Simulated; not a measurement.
Base system: AgBr in the rock salt structure (space group Fm-3m, No. 225; a = 5.785 Å).

Method: r2SCAN (plane waves to 500 eV, PAW, no spin-orbit coupling).

Base values:

| Quantity | Value |
|---|---|
| Smallest direct gap | 3.20 eV |
| Band gap | 1.29 eV |

Perturbation: every lattice vector is stretched by 1.50 %; the atoms relax in the strained cell.

Problem. What happens to the smallest direct gap?

Solution. The smallest direct gap shrinks by 0.155 eV (3.20 eV → 3.05 eV).

Problem. What happens to the band gap?

Solution. The band gap is nearly the same (1.29 eV against 1.30 eV).

Semilocal Kohn–Sham gaps tend to fall short of experiment. Whether these cells are dynamically stable was not tested.

The program is a quantum-chemistry and plane-wave code.
